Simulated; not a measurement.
Start of a relaxation of (BeTe)8/(MgS)1 zinc blende (111) superlattice on BeTe (MgS held in this type, which need not be the stable form):

```
CELL_PARAMETERS angstrom
      4.00496     0.00000     0.00000
     -2.00248     3.46840     0.00000
      0.00000     0.00000    29.46842
ATOMIC_POSITIONS crystal
  Be 0.00000 0.00000 0.00000
  Te 0.00000 0.00000 0.08322
  Be 0.33333 0.66667 0.11096
  Te 0.33333 0.66667 0.19419
  Be 0.66667 0.33333 0.22193
  Te 0.66667 0.33333 0.30515
  Be 0.00000 0.00000 0.33289
  Te 0.00000 0.00000 0.41611
  Be 0.33333 0.66667 0.44385
  Te 0.33333 0.66667 0.52707
  Be 0.66667 0.33333 0.55481
  Te 0.66667 0.33333 0.63804
  Be 0.00000 0.00000 0.66578
  Te 0.00000 0.00000 0.74900
  Be 0.33333 0.66667 0.77674
  Te 0.33333 0.66667 0.85996
  Mg 0.66667 0.33333 0.88787
  S  0.66667 0.33333 0.97209
```

These are PBE (plane waves to 420 eV, PAW) values and carry that method's errors. No spin–orbit coupling. Its k-point mesh 9×9×1, Fermi–Dirac width 0.01 eV.

Held fixed: cell quantities a, b, angles; free forces relaxed under 0.02 eV/Å.

Q: What does it relax into, and how much energy is released?

A: The energy falls by 0.856 eV, and the end has space group P3m1, which the start had and the run cannot lower.

```
CELL_PARAMETERS angstrom
      4.00496     0.00000     0.00000
     -2.00248     3.46840     0.00000
      0.00000     0.00000    29.67495
ATOMIC_POSITIONS crystal
  Be 0.00000 0.00000 0.00218
  Te 0.00000 0.00000 0.08445
  Be 0.33333 0.66667 0.11192
  Te 0.33333 0.66667 0.19442
  Be 0.66667 0.33333 0.22207
  Te 0.66667 0.33333 0.30457
  Be 0.00000 0.00000 0.33223
  Te 0.00000 0.00000 0.41473
  Be 0.33333 0.66667 0.44239
  Te 0.33333 0.66667 0.52488
  Be 0.66667 0.33333 0.55253
  Te 0.66667 0.33333 0.63502
  Be 0.00000 0.00000 0.66268
  Te 0.00000 0.00000 0.74519
  Be 0.33333 0.66667 0.77247
  Te 0.33333 0.66667 0.85461
  Mg 0.66667 0.33333 0.90001
  S  0.66667 0.33333 0.98332
```
